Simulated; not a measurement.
An input (PBE, PAW, cutoff 420 eV, without spin-orbit coupling):

Input:
```yaml
crystal:
  lattice:
    - [0.0444165418, 2.5974585845, 2.5974585845]
    - [2.5974585845, 0.0444165418, 2.5974585845]
    - [2.6418751263, 2.6418751263, 0]
  atoms:
    - { symbol: Sr, position: [0, 0, 0] }
    - { symbol: O, position: [0.5, 0.5, 0.5] }
basis: { ecutwfc: 420, ecutrho_ratio: 4, xc_grid: 2, fft_grid_basis: typed }
kpoints: { mp_grid: { grid: [11, 11, 11] } }
hamiltonian:
  xc: pbe
  dispersion: none
  pseudopotentials: { kind: paw }
scf: { occupations: { method: fermi_dirac, width: 0.05 }, convergence: { dr2_threshold: 0.0000000002 } }
relax: { f_tol: 0.005, max_steps: 50 }
output: { forces: true, stress: true }
checkpoint: { write: state.ck, write_every: 1000 }
```

Question: Which symmetry and how many k-points will the program report, and about how many plane waves at Γ?

Answer: Space group Immm (ITA 71) with 8 operations, k-points 216 of 1331, and 685 plane waves at Γ.

The cells carry an imposed strain or load. No phonon test of stability was made. The cell was made from SrO in the rock salt structure (space group Fm-3m, No. 225) by this change: tensor shear ε_xy = +1.71 %.
